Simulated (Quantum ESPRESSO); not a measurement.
**A self-consistent single point of LaSe2 (P4/nmm, 6 atoms in the cell) with Quantum ESPRESSO**

Method: PBEsol, GBRV 1.5 ultrasoft (PBESOL) pseudopotentials (plane waves; Quantum ESPRESSO).

The input file:

```fortran
&CONTROL
   calculation = 'scf'
   prefix = 'lase2'
   outdir = './tmp/'
   pseudo_dir = './'
   tprnfor = .true.
   tstress = .true.
/
&SYSTEM
   ibrav = 0
   nat = 6
   ntyp = 2
   ecutwfc = 40
   ecutrho = 200
   occupations = 'smearing'
   smearing = 'methfessel-paxton'
   degauss = 0.0073499
/
&ELECTRONS
   conv_thr = 1.0d-9
   mixing_beta = 0.4
/
ATOMIC_SPECIES
La   138.9055  la_pbesol_v1.uspp.F.UPF
Se    78.9710  se_pbesol_v1.uspp.F.UPF
ATOMIC_POSITIONS {crystal}
La    0.00000000    0.50000000    0.72471000
La    0.50000000    0.00000000    0.27529000
Se    0.00000000    0.50000000    0.36564000
Se    0.50000000    0.00000000    0.63436000
Se    0.00000000    0.00000000    0.00000000
Se    0.50000000    0.50000000    0.00000000
K_POINTS {automatic}
6 6 3  0 0 0
CELL_PARAMETERS {angstrom}
   4.22502000     0.00000000     0.00000000
   0.00000000     4.22502000     0.00000000
   0.00000000     0.00000000     8.69487000
```

Output (repeated stretches shortened):

```
     Message from routine setup:
     using ibrav=0 with symmetry is DISCOURAGED, use correct ibrav instead
     G-vector sticks info
     --------------------
     sticks:   dense  smooth     PW     G-vecs:    dense   smooth      PW
     Sum        1005     805    241                49941    35751    5813

     bravais-lattice index     =            0
     lattice parameter (alat)  =       7.9841  a.u.
     unit-cell volume          =    1047.4112 (a.u.)^3
     number of atoms/cell      =            6
     number of atomic types    =            2
     number of electrons       =        46.00
     number of Kohn-Sham states=           28
     kinetic-energy cutoff     =      40.0000  Ry
     charge density cutoff     =     200.0000  Ry
     scf convergence threshold =      1.0E-09
     mixing beta               =       0.4000
     number of iterations used =            8  plain     mixing
     Exchange-correlation= SLA  PW   PSX  PSC
                           (   1   4  10   8   0   0   0)

     crystal axes: (cart. coord. in units of alat)
               a(1) = (   1.000000   0.000000   0.000000 )
               a(2) = (   0.000000   1.000000   0.000000 )
               a(3) = (   0.000000   0.000000   2.057948 )

     reciprocal axes: (cart. coord. in units 2 pi/alat)
               b(1) = (  1.000000  0.000000  0.000000 )
               b(2) = (  0.000000  1.000000  0.000000 )
               b(3) = (  0.000000  0.000000  0.485921 )

     ./la_pbesol_v1.uspp.F.UPF
     Pseudo is Ultrasoft + core correction, Zval = 11.0
     Using radial grid of  995 points,  8 beta functions with:
     Q(r) pseudized with  8 coefficients,  rinner =    1.700   1.700   1.700
                                                       1.700   1.700   1.700
                                                       1.700

     ./se_pbesol_v1.uspp.F.UPF
     Pseudo is Ultrasoft + core correction, Zval =  6.0
     Using radial grid of  877 points,  6 beta functions with:
     Q(r) pseudized with  8 coefficients,  rinner =    1.300   1.300   1.300
                                                       1.300   1.300

     atomic species   valence    mass     pseudopotential
     La               11.00   138.90550     La( 1.00)
     Se                6.00    78.97100     Se( 1.00)

     16 Sym. Ops., with inversion, found ( 8 have fractional translation)

   Cartesian axes

     site n.     atom                  positions (alat units)
         1        La     tau(   1) = (   0.0000000   0.5000000   1.4914152  )
         2        La     tau(   2) = (   0.5000000   0.0000000   0.5665324  )
         3        Se     tau(   3) = (   0.0000000   0.5000000   0.7524680  )
         4        Se     tau(   4) = (   0.5000000   0.0000000   1.3054797  )
         5        Se     tau(   5) = (   0.0000000   0.0000000   0.0000000  )
         6        Se     tau(   6) = (   0.5000000   0.5000000   0.0000000  )

     number of k points=    20  Methfessel-Paxton smearing, width (Ry)=  0.0073
                       cart. coord. in units 2pi/alat
        k(    1) = (   0.0000000   0.0000000   0.0000000), wk =   0.0185185
        k(    2) = (   0.0000000   0.0000000   0.1619737), wk =   0.0370370
        k(    3) = (   0.0000000   0.1666667   0.0000000), wk =   0.0740741
   [... 17 lines left out ...]

     Dense  grid:    49941 G-vectors     FFT dimensions: (  36,  36,  75)

     Smooth grid:    35751 G-vectors     FFT dimensions: (  36,  36,  72)

     Initial potential from superposition of free atoms

     starting charge      45.9410, renormalised to      46.0000

     negative rho (up, down):  1.540E-01 0.000E+00

     Self-consistent Calculation

     iteration #  1     ecut=    40.00 Ry     beta= 0.40
     Davidson diagonalization with overlap
     ethr =  1.00E-02,  avg # of iterations =  1.9

     Threshold (ethr) on eigenvalues was too large:
     Diagonalizing with lowered threshold

     Davidson diagonalization with overlap
     ethr =  3.06E-04,  avg # of iterations =  2.2

     negative rho (up, down):  1.354E-01 0.000E+00

     total energy              =    -378.33139972 Ry
     estimated scf accuracy    <       0.13539742 Ry

     iteration #  2     ecut=    40.00 Ry     beta= 0.40
     Davidson diagonalization with overlap
     ethr =  2.94E-04,  avg # of iterations =  4.8

     negative rho (up, down):  1.285E-01 0.000E+00

     WARNING: integrated charge=    45.99912892, expected=    46.00000000

     total energy              =    -378.36278460 Ry
     estimated scf accuracy    <       0.05728306 Ry

     iteration #  3     ecut=    40.00 Ry     beta= 0.40
     Davidson diagonalization with overlap
     ethr =  1.25E-04,  avg # of iterations =  2.0

     negative rho (up, down):  1.167E-01 0.000E+00

     WARNING: integrated charge=    45.99962776, expected=    46.00000000

     total energy              =    -378.36819774 Ry
     estimated scf accuracy    <       0.00617926 Ry

   [... 7 blocks of this kind left out ...]

     iteration # 11     ecut=    40.00 Ry     beta= 0.40
     Davidson diagonalization with overlap
     ethr =  2.04E-11,  avg # of iterations = 12.4

     negative rho (up, down):  1.094E-01 0.000E+00

     total energy              =    -378.36914135 Ry
     estimated scf accuracy    <          1.3E-09 Ry

     iteration # 12     ecut=    40.00 Ry     beta= 0.40
     Davidson diagonalization with overlap
     ethr =  2.84E-12,  avg # of iterations =  4.7

     negative rho (up, down):  1.094E-01 0.000E+00

     End of self-consistent calculation

          k = 0.0000 0.0000 0.0000 (  4437 PWs)   bands (ev):

   -23.4040 -23.3960  -7.5546  -7.0822  -7.0000  -7.0000  -6.9692  -6.9692
    -4.7765  -2.9720  -2.9060  -1.9441   4.9477   5.0813   5.0813   5.9190
     6.9763   7.0838   7.0838   8.0488   8.0488   8.8042   9.2665  10.1902
    10.1902  10.9362  11.0978  11.4488

          k = 0.0000 0.0000 0.1620 (  4437 PWs)   bands (ev):

   -23.4028 -23.3971  -7.4653  -7.2132  -6.9945  -6.9945  -6.9748  -6.9748
    -4.6347  -3.1564  -2.8522  -1.9441   5.0180   5.0907   5.0907   6.2877
     6.9376   7.0407   7.0407   7.9558   8.0905   8.0905   9.5814  10.2144
    10.2144  10.5309  11.3199  11.4255

   [... 18 blocks of this kind left out ...]

     the Fermi energy is     9.2816 ev

!    total energy              =    -378.36914135 Ry
     estimated scf accuracy    <          6.6E-10 Ry
     smearing contrib. (-TS)   =      -0.00002959 Ry
     internal energy E=F+TS    =    -378.36911177 Ry

     The total energy is F=E-TS. E is the sum of the following terms:
     one-electron contribution =       6.59161806 Ry
     hartree contribution      =      19.81852816 Ry
     xc contribution           =    -215.54456215 Ry
     ewald contribution        =    -189.23469585 Ry

     convergence has been achieved in  12 iterations

     negative rho (up, down):  1.094E-01 0.000E+00

     Forces acting on atoms (cartesian axes, Ry/au):

     atom    1 type  1   force =     0.00000000    0.00000000    0.00126895
     atom    2 type  1   force =     0.00000000    0.00000000   -0.00126895
     atom    3 type  2   force =     0.00000000    0.00000000   -0.00158237
     atom    4 type  2   force =     0.00000000    0.00000000    0.00158237
     atom    5 type  2   force =     0.00000000    0.00000000    0.00000000
     atom    6 type  2   force =     0.00000000    0.00000000    0.00000000

     Total force =     0.002868     Total SCF correction =     0.000096

     negative rho (up, down):  1.094E-01 0.000E+00
          total   stress  (Ry/bohr**3)                   (kbar)     P=      -30.03
  -0.00020016   0.00000000   0.00000000          -29.45        0.00        0.00
   0.00000000  -0.00020016   0.00000000            0.00      -29.45        0.00
   0.00000000   0.00000000  -0.00021211            0.00        0.00      -31.20

   JOB DONE.
```

The run converged in 12 iterations.

The starting cell comes from a database of computed structures (which also holds hypothetical and non-ambient phases and stackings), without a prior relaxation at this level. It is the undistorted parent structure, in which the Se atoms at z = 0 form a perfect square net. In real LaSe2 these atoms pair into dimers, which lowers the symmetry; here symmetry keeps the forces on them at zero. With a pressure of about -3 GPa the cell is away from its equilibrium volume at this level.

Cost on one core of a shared machine: roughly 3 min.
